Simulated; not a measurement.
# Ba2ZnN2: pressure series

The reference is Ba2ZnN2 (space group I4/mmm, No. 139).

```xyz
5
Lattice="-2.0621 2.0621 6.3971 2.0621 -2.0621 6.3971 2.0621 2.0621 -6.3971" Properties=species:S:1:pos:R:3 pbc="T T T"
Ba     0.0000     0.0000     8.3862
Ba     0.0000     0.0000     4.4080
Zn     0.0000     0.0000     0.0000
N      0.0000     0.0000    10.9782
N      0.0000     0.0000     1.8160
```

Cell and atoms are relaxed at each pressure.

Level of theory: Kohn–Sham DFT with the PBEsol functional, run with PAW and 420 eV plane waves, without spin-orbit coupling.

Notes on the quantities. enthalpy: H = E + PV relative to the base's energy.

| case | lattice parameter a | band gap | enthalpy |
|---|---|---|---|
| base | 412.4 pm | 0.42 eV | – |
| pressure −2 GPa | 419.0 pm | 0.50 eV | -0.28 eV/atom |
| pressure −1 GPa | 415.5 pm | 0.46 eV | -0.14 eV/atom |
| pressure 0.9 GPa | 410.0 pm | 0.37 eV | +0.12 eV/atom |
| pressure 2.1 GPa | 407.0 pm | 0.31 eV | +0.28 eV/atom |
| pressure 9 GPa | 394.5 pm | zero | +1.15 eV/atom |
| pressure 15 GPa | 387.1 pm | zero | +1.85 eV/atom |
| pressure 22.5 GPa | 379.4 pm | zero | +2.67 eV/atom |
| pressure 30 GPa | 372.7 pm | zero | +3.45 eV/atom |

A case with no gap was solved on a k-mesh chosen for an insulator, which is coarse for it. Load acts through the strain it causes; cell and atoms are relaxed under it. Stability against distortions was not tested. No other phases were tried under pressure. All final runs are without spin polarisation. The zero or small gap of Ba2ZnN2 under pressure 9 GPa and Ba2ZnN2 under pressure 15 GPa can change with the level of theory.
